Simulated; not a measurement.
Start of a relaxation of (SiC)9/(AlN)5 zinc blende (110) superlattice on SiC (AlN held in this type, which need not be the stable form):

```
CELL_PARAMETERS angstrom
      3.09705     0.00000     0.00000
      0.00000     4.37979     0.00000
      0.00000     0.00000    21.73949
ATOMIC_POSITIONS crystal
  Si 0.00000 0.00000 0.00000
  C  0.50000 0.25000 0.00000
  Si 0.50000 0.50000 0.07123
  C  0.00000 0.75000 0.07123
  Si 0.00000 0.00000 0.14246
  C  0.50000 0.25000 0.14246
  Si 0.50000 0.50000 0.21369
  C  0.00000 0.75000 0.21369
  Si 0.00000 0.00000 0.28492
  C  0.50000 0.25000 0.28492
  Si 0.50000 0.50000 0.35616
  C  0.00000 0.75000 0.35616
  Si 0.00000 0.00000 0.42739
  C  0.50000 0.25000 0.42739
  Si 0.50000 0.50000 0.49862
  C  0.00000 0.75000 0.49862
  Si 0.00000 0.00000 0.56985
  C  0.50000 0.25000 0.56985
  Al 0.50000 0.50000 0.64136
  N  0.00000 0.75000 0.64136
  Al 0.00000 0.00000 0.71314
  N  0.50000 0.25000 0.71314
  Al 0.50000 0.50000 0.78492
  N  0.00000 0.75000 0.78492
  Al 0.00000 0.00000 0.85671
  N  0.50000 0.25000 0.85671
  Al 0.50000 0.50000 0.92849
  N  0.00000 0.75000 0.92849
```

Method: PBE (plane waves to 420 eV, PAW). No spin–orbit coupling. Its k-point mesh 8×6×1, Fermi–Dirac width 0.01 eV.

Held fixed: cell quantities a, b, angles; free forces relaxed under 0.02 eV/Å.

Task: What does it relax into, and how much energy is released?

Result: The energy falls by 0.294 eV, and the end has space group Pmm2, which the start had and the run cannot lower.

```
CELL_PARAMETERS angstrom
      3.09705     0.00000     0.00000
      0.00000     4.37979     0.00000
      0.00000     0.00000    21.73210
ATOMIC_POSITIONS crystal
  Si 0.00000 0.99691 0.00054
  C  0.50000 0.23576 0.00108
  Si 0.50000 0.48632 0.07136
  C  0.00000 0.73643 0.07040
  Si 0.00000 0.98720 0.14223
  C  0.50000 0.23729 0.14269
  Si 0.50000 0.48676 0.21374
  C  0.00000 0.73687 0.21355
  Si 0.00000 0.98715 0.28492
  C  0.50000 0.23706 0.28492
  Si 0.50000 0.48676 0.35611
  C  0.00000 0.73687 0.35630
  Si 0.00000 0.98720 0.42762
  C  0.50000 0.23729 0.42716
  Si 0.50000 0.48632 0.49849
  C  0.00000 0.73643 0.49944
  Si 0.00000 0.99691 0.56931
  C  0.50000 0.23576 0.56877
  Al 0.50000 0.51304 0.64057
  N  0.00000 0.77337 0.64028
  Al 0.00000 0.02435 0.71295
  N  0.50000 0.27444 0.71369
  Al 0.50000 0.52371 0.78492
  N  0.00000 0.77459 0.78492
  Al 0.00000 0.02435 0.85690
  N  0.50000 0.27444 0.85616
  Al 0.50000 0.51304 0.92928
  N  0.00000 0.77337 0.92957
```
